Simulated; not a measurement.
**Effect of Te on a Sb site, symmetric start on Sb**

The parent structure is a 12-atom supercell of Sb in the A7 type structure (space group R-3m, No. 166; a = 4.321 Å, c = 11.040 Å (hexagonal axes)) at its relaxed geometry.

Now apply this change: a neutral Te on a Sb site, symmetric start, atoms relaxed at fixed cell.

The values are results of PBE-D3(BJ), PAW, 420 eV (scalar-relativistic without spin-orbit coupling), not measurements. Settings: 5×6×5 k-points, 0.05 eV Fermi–Dirac smearing.

The energy gained by relaxation amounts to 0.11 eV and the largest displacement of a host atom from its site in the perfect cell is 0.11 Å.

Final structure:

```
CELL_PARAMETERS angstrom
      6.48194     1.24745     3.67987
     -6.48194     1.24745     3.67987
     -2.16065    -6.23725     3.67987
ATOMIC_POSITIONS crystal
  Te 0.32016 0.77674 0.61871
  Sb 0.32202 0.28074 0.11914
  Sb 0.65554 0.44535 0.61849
  Sb 0.65696 0.94650 0.11771
  Sb 0.98966 0.11448 0.61882
  Sb 0.99030 0.61410 0.12065
  Sb 0.00466 0.37885 0.89105
  Sb 0.00350 0.89311 0.37521
  Sb 0.34529 0.05622 0.87820
  Sb 0.34658 0.54679 0.37777
  Sb 0.68305 0.72193 0.88297
  Sb 0.68230 0.22518 0.38127
```

In so small a cell the defect repeats every few ångströms: this is an ordered compound, not a dilute defect. The defect started on the symmetric site and kept its symmetry, so it may sit on a saddle. All final runs are without spin polarisation. The defect cell is not spin-polarised.
